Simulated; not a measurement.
The starting structures come from a database of crystals and need not be the phases stable at ambient conditions.

 Where the default PAW files enter, the runs use the earlier of the program's two default sets.

Consider the following.

```yaml
crystal:
  lattice:
    - [4.03381, 0.00000, 0.00000]
    - [0.02304, 5.71276, 0.00000]
    - [0.01152, 2.85638, 2.84826]
  atoms:
    - { symbol: Ba, position: [0.99986, 0.99986, 0.00000] }
    - { symbol: Ti, position: [0.48667, 0.48667, 0.00000] }
    - { symbol: O, position: [0.02028, 0.51105, 0.00000] }
    - { symbol: O, position: [0.51105, 0.51105, 0.50923] }
    - { symbol: O, position: [0.51105, 0.02028, 0.49077] }
```

Space group of this cell: R3m. The cell is taken as given; by r2SCAN its mean pressure is -1.8 GPa.

The current runs along the normal of the first two printed vectors, the (110) plane. All runs by the program, plane waves and PAW, without spin-orbit coupling; the base is r2SCAN.

```csv
run,mean pressure (GPa),gap (eV),mid-gap κ (1/Å)
base,-1.8,2.76,0.361
all lengths scaled by 0.98,9.8,2.94,0.364
all lengths scaled by 1.02,-10.4,2.58,0.356
lda in place of r2scan,-9.2,2.32,0.334
"lengths across the current scaled by 0.98, ions clamped",5.6,2.83,0.364
"lengths across the current scaled by 1.02, ions clamped",-7.7,…,0.357
"lengths along the current scaled by 0.97, ions clamped",3.9,2.78,0.357
"lengths along the current scaled by 1.03, ions clamped",-6.4,…,…
pbesol in place of r2scan,-4.6,…,…
```

Problem. Complete the blanks.

Solution. 
- lengths across the current scaled by 1.02, ions clamped, gap (eV): 2.60
- lengths along the current scaled by 1.03, ions clamped, gap (eV): 2.59
- lengths along the current scaled by 1.03, ions clamped, mid-gap κ (1/Å): 0.358
- pbesol in place of r2scan, gap (eV): 2.36
- pbesol in place of r2scan, mid-gap κ (1/Å): 0.336
